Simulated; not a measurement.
A working input for KCuF₃ (I4/mcm, 10 atoms in the cell) (DFT, r2SCAN, plane waves, default PAW files made with PBE):

Input:
```yaml
# KCuF3
crystal:
  lattice:
    - [-3.553395, 3.553395, 3.848610]
    - [3.553395, -3.553395, 3.848610]
    - [3.553395, 3.553395, -3.848610]
  atoms:
    - { symbol: K, position: [0.000000, 0.000000, 0.000000] }
    - { symbol: K, position: [0.500000, 0.500000, 0.000000] }
    - { symbol: Cu, position: [0.500000, 0.000000, 0.500000] }
    - { symbol: Cu, position: [0.000000, 0.500000, 0.500000] }
    - { symbol: F, position: [0.750000, 0.250000, 0.500000] }
    - { symbol: F, position: [0.250000, 0.750000, 0.500000] }
    - { symbol: F, position: [0.186160, 0.686160, 0.872320] }
    - { symbol: F, position: [0.813840, 0.313840, 0.127680] }
    - { symbol: F, position: [0.686160, 0.813840, 0.500000] }
    - { symbol: F, position: [0.313840, 0.186160, 0.500000] }
kpoints:
  mp_grid: { grid: [4, 4, 4] }
hamiltonian:
  xc: r2scan
  pseudopotentials: { kind: paw }
scf:
  occupations: { method: gaussian, width: 0.272 }
output:
  forces: true
  eigenvalues: true
  stress: true
```

The run converged in 8 iterations: free energy E − TS (on the zero of these files) -21209.8632 eV; Fermi level (on the code's own zero) 2.26 eV; pressure -2.53 GPa; largest force (vector length) 0.388 eV/Å. Each of these slips is then made, one at a time:

(1)
```diff
+  max_iter: 3
```

(2)
```diff
-  mp_grid: { grid: [4, 4, 4] }
+  mp_grid: { grid: [4, 4, 4], shift: [1, 1, 1] }
```

Q: How does each altered input end?

A: 
(1) An iteration limit that is too low. The run ended unconverged after 3 iterations.
```
did not converge after 3 iterations: dr2 = 1.03e-2 (threshold 1.00e-7), under the density mixer `msr1`, which `scf.mixing.algorithm: auto` chose by the deck's other keys (type `scf.mixing.algorithm: msr1` to keep it); raise `scf.max_iter`, which need not help a stalled SCF, or adjust the mixing (`scf.mixing`) or, under a smearing, its width (`scf.o [...]
```

(2) A mesh shift typed as a flag of 1. The program stopped before any SCF iteration.
```
Error: invalid value for `kpoints.mp_grid.shift`: each number counts steps of the mesh from Γ, half a step is 0.5 and a whole step moves no point: type 0.5 for a flag of 1, and leave whole steps out of any other number: each must be finite and in (-1, 1); got [1, 1, 1]
```

The starting cell comes from a database of computed structures (which also holds hypothetical and non-ambient phases and stackings), without a prior relaxation at this level. Spin polarisation is off, so a magnetic state, if there is one, cannot be reached. The program's pressure includes its estimate of the finite-basis (Pulay) stress. The run gives no clean gap (levels at the Fermi energy touch, overlap or are partly filled at this smearing), which alone does not show that the compound is a metal.

Left out of this page: 3 runs of the series outside the window shown, repeating another row's setting, or not comparable.
